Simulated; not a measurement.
Take Cu (space group P6_3/mmc, No. 194; a = 2.518 Å, c = 8.246 Å; a cell from a computed database, its experimental status unchecked; relaxed with 0.1 eV smearing) as the base.

Calculations: DFT with PBEsol, PAW potentials and a 420 eV plane-wave cutoff, scalar-relativistic without spin-orbit coupling.

Before the change:

| Item | Value |
|---|---|
| Pressure | 0.0 GPa |
| Band gap | zero |

Perturbation: the cell is scaled by 1.0031 in all directions, atoms relaxed at fixed cell.

What does the calculation give for the pressure after the change?

The pressure (mean of the normal stresses, compression positive) goes from zero to -1.5 GPa.

Predict the new energy relative to the base.

The energy rises by 0.5 meV/atom.

How does this affect the band gap?

The band gap remains zero.

The cells carry an imposed strain or load. No phonon test of stability was made. The final runs are not spin-polarised. This is not the structure that Cu has at room temperature and ambient pressure.
